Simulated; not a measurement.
Cd, element substitutions

Base system: Cd in the hcp (Mg type) structure (space group P6_3/mmc, No. 194; a = 2.9458 Å, c = 5.6030 Å).

Each row replaces one element on all its sites; cell and atoms are relaxed.

Levels (PAW): PBEsol (420 eV, scalar-relativistic without spin-orbit coupling); r2SCAN (500 eV, no spin-orbit coupling); PBEsol+SOC (420 eV, spin-orbit coupling included).

Pressures by level, all at the geometries relaxed with PBEsol:

| case | PBEsol | r2SCAN | PBEsol+SOC |
|---|---|---|---|
| base | 0.0 GPa | 2.3 GPa | -0.2 GPa |
| Cd → Hg | 0.0 GPa | 3.3 GPa | -1.5 GPa |
| Cd → Al | 0.0 GPa | -1.6 GPa | 0.0 GPa |
| Cd → Cu | 0.0 GPa | 1.9 GPa | 0.0 GPa |

The other levels were not relaxed again; they use the same geometry. Differences between runs with and without spin-orbit coupling are approximate. The hcp cells of Hg, Al and Cu are hypothetical phases (Al and Cu are fcc and solid Hg is rhombohedral at ambient pressure): each was relaxed in the symmetry of its start and not tested for stability. The Hg cell flattened strongly, to a = 3.473 Å and c = 4.598 Å. All cases were run without spin polarisation.
